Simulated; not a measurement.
Base system: C in the diamond structure (space group Fd-3m, No. 227).

```
C
1.0
    0.00000     1.78014     1.78014
    1.78014     0.00000     1.78014
    1.78014     1.78014     0.00000
C
2
Direct
  0.00000   0.00000   0.00000
  0.25000   0.25000   0.25000
```

The values are results of r2SCAN (PAW, spin-orbit coupling left out), not measurements.

One change was made to it. Results:

```json
[
 {"quantity": "Fermi level relative to the doped band's edge (positive inside the band; to 0.05 eV)", "base": "–", "after": "+1.75 eV"},
 {"quantity": "gap between the host's bands", "base": "4.36 eV", "after": "4.54 eV"}
]
```

### Question
Which change produced these results?
A) holes 1.5×10^21 cm⁻³
B) electrons 2.0×10^22 cm⁻³
C) holes 2.0×10^22 cm⁻³
D) holes 7.0×10^20 cm⁻³

### Answer
C, holes 2.0×10^22 cm⁻³. For comparison, the Fermi level from band edge in the other runs: holes 1.5×10^21 cm⁻³ gives +0.35 eV; electrons 2.0×10^22 cm⁻³ gives +1.30 eV; holes 7.0×10^20 cm⁻³ gives +0.20 eV.

Charged cell with a jellium background: band edges are those of the host's band count, and energies are not comparable with the neutral cell. The doped cells were held at the undoped crystal's lattice; stability was not tested.
